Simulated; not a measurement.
A computed series for Au: response to strain

The parent structure is Au in the fcc (Cu type) structure (space group Fm-3m, No. 225; a = 4.048 Å; relaxed with 0.1 eV smearing). Axes: x, y, z lie along the cube axes.

Strains are applied to the cell and any free atomic positions relax; under biaxial strain the out-of-plane vector relaxes too.

Computed with LDA/PAW, no spin-orbit coupling.

Candidates:
(a) biaxial strain −2.00 %, plane normal [001], relaxed out of plane
(b) biaxial strain +3.00 %, plane normal [001], relaxed out of plane
(c) biaxial strain −0.50 %, plane normal [001], relaxed out of plane
(d) biaxial strain +1.00 %, plane normal [001], relaxed out of plane
(e) biaxial strain +0.50 %, plane normal [001], relaxed out of plane

Notes on the quantities. in-plane stress: mean in-plane stress (compression positive).

**Question.** Order them by in-plane stress, highest first.

**Answer.** (a) biaxial strain −2.00 %, plane normal [001], relaxed out of plane (+2.2 GPa), (c) biaxial strain −0.50 %, plane normal [001], relaxed out of plane (+0.5 GPa), (e) biaxial strain +0.50 %, plane normal [001], relaxed out of plane (-0.4 GPa), (d) biaxial strain +1.00 %, plane normal [001], relaxed out of plane (-0.7 GPa), (b) biaxial strain +3.00 %, plane normal [001], relaxed out of plane (-1.1 GPa)

Stability against distortions was not tested.
